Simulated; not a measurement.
Base system: CsSnBr3 in the cubic perovskite structure (space group Pm-3m, No. 221; a = 5.764 Å).

Now apply this change: a negative pressure, −2 GPa.

Levels (PAW): PBEsol (420 eV, scalar-relativistic without spin-orbit coupling); r2SCAN (500 eV, spin-orbit coupling left out); HSE06 (420 eV, no spin-orbit coupling).

One geometry, relaxed with PBEsol, under each level:

| level | band gap | lowest conduction level above the VBM at special points | pressure |
|---|---|---|---|
| PBEsol | 0.80 eV | R 0.80 eV; M 1.27 eV; X 1.67 eV; Γ 2.60 eV | -2.00 GPa |
| r2SCAN | 1.08 eV | R 1.08 eV; M 1.52 eV; X 1.92 eV; Γ 3.07 eV | -1.52 GPa |
| HSE06 | (withheld) | (withheld) | – |

**Question.** Give the withheld HSE06 results.

**Answer.** 
- HSE06, band gap: 1.36 eV
- HSE06, lowest conduction level above the VBM at special points: R 1.36 eV; M 1.84 eV; X 2.26 eV; Γ 3.28 eV

Single points use the geometry relaxed with PBEsol. Their cutoffs differ, which shifts pressures a little. The hybrid gap comes from the SCF mesh plus the semilocal run's edge points and a few special points and is an upper bound. Load acts through the strain it causes; cell and atoms are relaxed under it. Stability against distortions was not tested. Many cubic perovskites are stable only at high temperature; tilts and polar distortions were not tested.
